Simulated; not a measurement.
FeSi, magnetic orders

The parent structure is FeSi (space group P2_13, No. 198).

```yaml
crystal:
  lattice:
    - [4.40352, 0.00000, 0.00000]
    - [0.00000, 4.40352, 0.00000]
    - [0.00000, 0.00000, 4.40352]
  atoms:
    - { symbol: Fe, position: [0.13702, 0.13702, 0.13702] }
    - { symbol: Fe, position: [0.63702, 0.36298, 0.86298] }
    - { symbol: Fe, position: [0.86298, 0.63702, 0.36298] }
    - { symbol: Fe, position: [0.36298, 0.86298, 0.63702] }
    - { symbol: Si, position: [0.84123, 0.84123, 0.84123] }
    - { symbol: Si, position: [0.34123, 0.65877, 0.15877] }
    - { symbol: Si, position: [0.15877, 0.34123, 0.65877] }
    - { symbol: Si, position: [0.65877, 0.15877, 0.34123] }
```

Each order is relaxed in cell and atoms; arrows give the starting signs on the magnetic atoms.

Calculations: PBEsol, no spin-orbit coupling.

Notes on the quantities. gap character: in the zone of the 8-atom cell, to which the 16-atom start was reduced once its moments were gone; band edges are the best points of the k-mesh.

| case | gap character | width of the top valence band |
|---|---|---|
| base | indirect, k = (0.091, 0.091, 0.273) in the run's primitive reciprocal basis → a point along ⟨110⟩, 0.55 Å⁻¹ from Γ | 0.70 eV |
| ↑↑↓↓ start, q = (0, 0, 0), 8 atoms | indirect, k = (0.111, 0.111, 0.222) in the run's primitive reciprocal basis → k = (0, 0.222, 1/3) in the run's primitive reciprocal basis | 0.69 eV |
| ↑↓↑↓↑↓↓↑ start, q = (0, 1/2, 1/2), 16 atoms | indirect, k = (0.111, 0.111, 0.222) in the run's primitive reciprocal basis → k = (0, 1/3, 0.222) in the run's primitive reciprocal basis | 0.69 eV |
| non-magnetic | indirect, k = (0.091, 0.091, 0.273) in the run's primitive reciprocal basis → a point along ⟨110⟩, 0.55 Å⁻¹ from Γ | 0.70 eV |

All four runs end in the same non-magnetic state with the same structure and energy: the parallel start (base) and both antiparallel starts lose their moments. The small differences between the rows come from the k-mesh (11×11×11 for the base and non-magnetic rows, 9×9×9 for the other two), not from magnetic order. The two antiparallel starts have their conduction band edge at the same point: its last two coordinates are swapped only because the two cells' axes are set differently. Relaxations can't break the symmetry they start with, and stability was not tested.
